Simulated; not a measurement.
The reference is MoTe₂ in the 2H-MoS2 type structure (space group P6_3/mmc, No. 194; a = 3.5419 Å, c = 14.1820 Å; layered, stacked along the Cartesian z axis).

The other end (x = 1) is MoS₂ (space group P6_3/mmc, No. 194; layered, stacked along the Cartesian z axis): 18.08 Å³/atom, gap 1.01 eV.

Method: r2SCAN+rVV10 (plane waves to 500 eV, PAW, no spin-orbit coupling), earlier PAW set.

Before the change:

| Property | Value |
|---|---|
| Valence-band top at Γ | 0.00, -0.50, -0.98 eV |
| Volume per atom | 25.68 Å³ |
| Band gap | 0.87 eV |

One thing is altered: a fraction x = 0.875 of the Te sites is given to S, ordered in a cell of 12 atoms (starting symmetry P3m1) and fully relaxed.

Tabulated Pauling electronegativity and covalent radius: Te 2.10, 1.38 Å; S 2.58, 1.05 Å.

Starting cell:

```xyz
12
Lattice="-1.6025 -2.7756 0.0000 -1.6025 2.7756 0.0000 0.0000 0.0000 -25.6654" Properties=species:S:1:pos:R:3 pbc="T T T"
Mo    -1.6025    -0.9252   -16.0409
Mo    -1.6025    -0.9252    -3.2082
Mo    -1.6025     0.9252   -22.4573
Mo    -1.6025     0.9252    -9.6245
S     -1.6025    -0.9252   -24.0810
S     -1.6025    -0.9252   -11.2482
S     -1.6025     0.9252   -17.6646
S     -1.6025     0.9252    -4.8319
S     -1.6025     0.9252   -14.4172
Te    -1.6025     0.9252    -1.5845
S     -1.6025    -0.9252   -20.8336
S     -1.6025    -0.9252    -8.0009
```

Task: What does the calculation give for the mean first-shell distances, mixing energy, valence-band top at Γ, volume per atom and band gap after the change?

Result: The mean first-shell distances amounts to Te–Mo 2.693 Å (end compound 2.721 Å), S–Mo 2.411 Å (end compound 2.404 Å); the mixing energy comes out as +0.03 eV/atom (to 0.01 eV only: unlike meshes or grids); the valence-band top at Γ (three highest levels, from the VBM) becomes 0.00, -0.46, -0.78 eV (base: 0.00, -0.50, -0.98 eV; not level-by-level comparable, as the new cell holds four layers instead of two, which folds levels from A onto Γ); the volume per atom falls by 6.79 Å³ (25.68 Å³ → 18.89 Å³); the band gap shrinks by 0.74 eV to 0.13 eV.

The cell is one ordered arrangement: Te fills one whole face of one of its four layers, which makes that layer polar, so the gap doesn't stand for that of a random alloy. With Te present, leaving out spin-orbit coupling can change the band edges. Stability against distortions was not tested. The zero or small gap of Mo4TeS7 can change with the level of theory.

The program is a first-principles code.
